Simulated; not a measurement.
Run on Ba2NF (R-3m, lowered to R3m at the start by the moved atom; 4 atoms in the cell): relaxation of the atoms.

Computed with LDA (PW92), default PAW files made with PBE (plane waves).

The change in words: one atom moved by 0.15 angstrom; relax: default → atoms; relax.f_tol: default → 0.001 eV/Å. Reference geometry:
```
Ba2NF
1.0
    2.00479     1.15746     6.65508
   -2.00479     1.15746     6.65508
    0.00000    -2.31493     6.65508
Ba N F
2 1 1
Cartesian
  0.00000   0.00000  15.12644
  0.00000   0.00000   4.83879
  0.00000   0.00000   9.98262
  0.00000   0.00000   0.00000
```

Reference input (self-consistent single point, DFT, LDA (PW92), plane waves, default PAW files made with PBE): basis.ecutwfc = 420 eV; kpoints.mp_grid.grid = 7 7 7; hamiltonian.xc = lda; hamiltonian.pseudopotentials = {kind: paw} (the program's default PAW files); scf.occupations.method = fermi_dirac; scf.occupations.width = 0.01 eV. This run's input differs from it in these lines:

```diff
@@ -7,3 +7,3 @@
   atoms:
-    - { symbol: Ba, position_ang: [0.000000, -0.000001, 15.126440] }
+    - { symbol: Ba, position_ang: [0.000000, -0.000001, 15.276439] }
     - { symbol: Ba, position_ang: [0.000000, -0.000000, 4.838794] }
@@ -20,2 +20,4 @@
   occupations: { method: fermi_dirac, width: 0.01 }
+relax:
+  f_tol: 0.001
 output:
```

Log, with long lists cut:

```
   [... SCF lines of the steps left out ...]
relax step   1: F+E_penalty+E_count = -12731.25922740 eV  Δ(F+E_penalty+E_count) = +0.000e0 eV  max|allowed force component| = 7.635e-1 eV/Å  Δτ_max = 0.0000 Å  (8 SCF iters, dr2 threshold 1.00e-7 eV, accepted)
relax step   2: F+E_penalty+E_count = -12731.15647319 eV  Δ(F+E_penalty+E_count) = +1.028e-1 eV  max|allowed force component| = 1.271e0 eV/Å  Δτ_max = 0.1971 Å  (6 SCF iters, dr2 threshold 3.64e-5 eV, rejected (line search))
   [... lines left out ...]
relax step   5: F+E_penalty+E_count = -12731.30569795 eV  Δ(F+E_penalty+E_count) = -4.691e-5 eV  max|allowed force component| = 8.870e-4 eV/Å  Δτ_max = 0.0087 Å  (7 SCF iters, dr2 threshold 8.48e-9 eV, accepted)
relax step   6: F+E_penalty+E_count = -12731.30569795 eV  Δ(F+E_penalty+E_count) = -9.913e-10 eV  max|allowed force component| = 8.891e-4 eV/Å  Δτ_max = 0.0000 Å  (2 SCF iters, accepted)
relax step   7: F+E_penalty+E_count = -12731.30569909 eV  Δ(F+E_penalty+E_count) = -1.136e-6 eV  max|allowed force component| = 7.670e-5 eV/Å  Δτ_max = 0.0017 Å  (6 SCF iters, accepted)
the relaxation is at rest under the 6 symmetry operations that the run kept from its start: a minimum is not shown …
Free energy (F): -12731.305699 eV
Internal energy: -12731.305699 eV  (E = F + TS)
E sigma→0 (E₀):  -12731.305699 eV
Fermi energy:    8.918577 eV
--- Forces (eV/Å), atoms counted from 1 ---
  atom   1  Ba     0.00000000     0.00000000    -0.00004847
  atom   2  Ba     0.00000000     0.00000000    -0.00001904
  atom   3  N      0.00000000    -0.00000000     0.00007568
  atom   4  F      0.00000000     0.00000000    -0.00001224
--- Stress (GPa, compression-positive) ---
       -4.240548       0.000000       0.000000
        0.000000      -4.240548      -0.000000
   [... lines left out ...]
  atoms:
    - { symbol: Ba, position: [0.7603446244375531, 0.7603446244375531, 0.7603446244375531] }
    - { symbol: Ba, position: [0.24341375115114028, 0.24341375115114028, 0.24341375115114033] }
    - { symbol: N, position: [0.5018777748209872, 0.5018777748209872, 0.5018777748209873] }
    - { symbol: F, position: [0.0018768594553680734, 0.0018768594553680734, 0.0018768594553681148] }
```

The run converged. 

Summary of the result:
* **Free energy E − TS (on the zero of these files)**: -12731.3057 eV
* **Top of the valence band (on the code's own zero)**: 8.42 eV
* **Gap on the k-point mesh**: 1.00 eV
* **Pressure**: -4.05 GPa
* **Relaxation steps**: 7

The starting cell comes from a database of computed structures (which also holds hypothetical and non-ambient phases and stackings), without a prior relaxation at this level. Its lattice was rescaled by up to half a per cent. For this run, on top of that: one atom moved by 0.15 angstrom. The relaxation keeps the symmetry of its start, so its end need not be a minimum. The program's pressure includes its estimate of the finite-basis (Pulay) stress.

Cost on one core of a shared machine: roughly 70 s.

Keys are those of the program.
